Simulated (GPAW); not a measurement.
GPAW is run on Se (P3_121, 3 atoms in the cell), and the run fails. The aim is a self-consistent single point with DFT PBE, plane waves, GPAW PAW datasets PBE (gpaw-data 1.0.1).

Cell that was meant: a = 4.5048 Å, b = 4.5048 Å, c = 4.9788 Å, α = 90.00°, β = 90.00°, γ = 120.00°.

Part of the input:

```python
              pbc=True)

calc = GPAW(mode={'name': 'pw', 'ecut': 600},
            xc='GGA',
            kpts={'size': (6, 6, 5), 'gamma': True},
            occupations={'name': 'fermi-dirac', 'width': 0.0},
            nbands=-6,
```

The program printed (abridged):

```
Input parameters:
  convergence: {bands: -4}
  kpts: {gamma: True,
         size: (6, 6, 5)}
  maxiter: 120
  mode: {ecut: 600,
         name: pw}
  nbands: -6
  occupations: {name: fermi-dirac,
                width: 0.0}
  symmetry: {symmorphic: False,
             tolerance: 0.0005}
  xc: GGA

Traceback (most recent call last):
   [... frames left out ...]
ValueError: not enough values to unpack (expected 2, got 1)

During handling of the above exception, another exception occurred:

Traceback (most recent call last):
   [... frames left out ...]
NameError: Unknown functional: GGA.
```

Read the log: what does the program object to, and what is the fix?

The fault is the value given to `xc`: the program knows no functional named GGA, which is a class of functionals and not a single one. To fix it, name the functional that is meant, here PBE. The program stopped before any SCF iteration.

An input that runs soundly differs in these lines (not the only fix; some lines may just follow from the change or write a value another way):
```diff
-            xc='GGA',
+            xc='PBE',
```

With that input, the run converged in 13 iterations: free energy E − TS (from the program's reference atoms) -10.4547 eV; top of the valence band (on the code's own zero) 3.61 eV; gap on the k-point mesh 1.49 eV; pressure 1.48 GPa; largest force (vector length) 0.307 eV/Å (DFT PBE, plane waves, GPAW PAW datasets PBE (gpaw-data 1.0.1)).

On the sound input: the starting cell comes from a database of computed structures (which also holds hypothetical and non-ambient phases and stackings), without a prior relaxation at this level.
